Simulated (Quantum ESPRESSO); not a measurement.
Density of states of MoSe2 (P6_3/mmc, 6 atoms in the cell).

```yaml
crystal:
  lattice:
    - [3.32604, 0.00000, 0.00000]
    - [-1.66302, 2.88043, 0.00000]
    - [0.00000, 0.00000, 13.89686]
  atoms:
    - { symbol: Mo, position: [0.00000, 0.00000, 0.25000] }
    - { symbol: Mo, position: [0.00000, 0.00000, 0.75000] }
    - { symbol: Se, position: [0.33333, 0.66667, 0.36895] }
    - { symbol: Se, position: [0.66667, 0.33333, 0.63105] }
    - { symbol: Se, position: [0.66667, 0.33333, 0.86895] }
    - { symbol: Se, position: [0.33333, 0.66667, 0.13105] }
```

Level of theory: LDA (PZ), PSlibrary PAW (LDA) pseudopotentials (plane waves; Quantum ESPRESSO 7.5).

SCF settings: ecutwfc = 55 Ry; ecutrho = 330 Ry; occupations = smearing; smearing = gaussian; degauss = 0.000734986 Ry; potentials = {Mo: Mo.pz-spn-kjpaw_psl.1.0.0.UPF, Se: Se.pz-n-kjpaw_psl.1.0.0.UPF}; K_POINTS = automatic 6 6 2 0 0 0; conv_thr = 1e-10 Ry; mixing_beta = 0.4. Keys of the DOS step: nscf.calculation = nscf; nscf.occupations = tetrahedra_lin; nscf.nbnd = 35; nscf.startingwfc = random; nscf.diago_thr_init = 1e-06; nscf.diagonalization = cg; nscf.K_POINTS = automatic 9 9 3 0 0 0; dos.x.fildos = dos.dat; dos.x.Emin = -15 eV; dos.x.Emax = 30 eV; dos.x.DeltaE = 0.1 eV.

The starting cell comes from a database of computed structures (which also holds hypothetical and non-ambient phases and stackings), without a prior relaxation at this level. Its layers stack with Mo above Mo, not with Mo above Se as in ordinary 2H-MoSe2.

Total DOS (both spins), as means of the tabulated values in each energy bin; the zero is the program's Fermi level or highest filled level, and the curve is cut to this window:

```json
[
 {"E (eV)": "-7.80", "states/eV/cell": "0.00"},
 {"E (eV)": "-7.40", "states/eV/cell": "0.00"},
 {"E (eV)": "-7.00", "states/eV/cell": "0.00"},
 {"E (eV)": "-6.60", "states/eV/cell": "1.67"},
 {"E (eV)": "-6.20", "states/eV/cell": "3.42"},
 {"E (eV)": "-5.80", "states/eV/cell": "6.75"},
 {"E (eV)": "-5.40", "states/eV/cell": "3.18"},
 {"E (eV)": "-5.00", "states/eV/cell": "1.96"},
 {"E (eV)": "-4.60", "states/eV/cell": "8.86"},
 {"E (eV)": "-4.20", "states/eV/cell": "3.62"},
 {"E (eV)": "-3.80", "states/eV/cell": "8.77"},
 {"E (eV)": "-3.40", "states/eV/cell": "3.35"},
 {"E (eV)": "-3.00", "states/eV/cell": "4.92"},
 {"E (eV)": "-2.60", "states/eV/cell": "8.60"},
 {"E (eV)": "-2.20", "states/eV/cell": "4.84"},
 {"E (eV)": "-1.80", "states/eV/cell": "5.87"},
 {"E (eV)": "-1.40", "states/eV/cell": "5.31"},
 {"E (eV)": "-1.00", "states/eV/cell": "1.05"},
 {"E (eV)": "-0.60", "states/eV/cell": "0.00"},
 {"E (eV)": "-0.20", "states/eV/cell": "0.00"},
 {"E (eV)": "0.20", "states/eV/cell": "0.00"},
 {"E (eV)": "0.60", "states/eV/cell": "4.11"},
 {"E (eV)": "1.00", "states/eV/cell": "9.17"},
 {"E (eV)": "1.40", "states/eV/cell": "9.70"},
 {"E (eV)": "1.80", "states/eV/cell": "6.17"},
 {"E (eV)": "2.20", "states/eV/cell": "3.97"},
 {"E (eV)": "2.60", "states/eV/cell": "2.73"}
]
```

The gap on the 9 9 3 mesh of the DOS step is 1.14 eV.
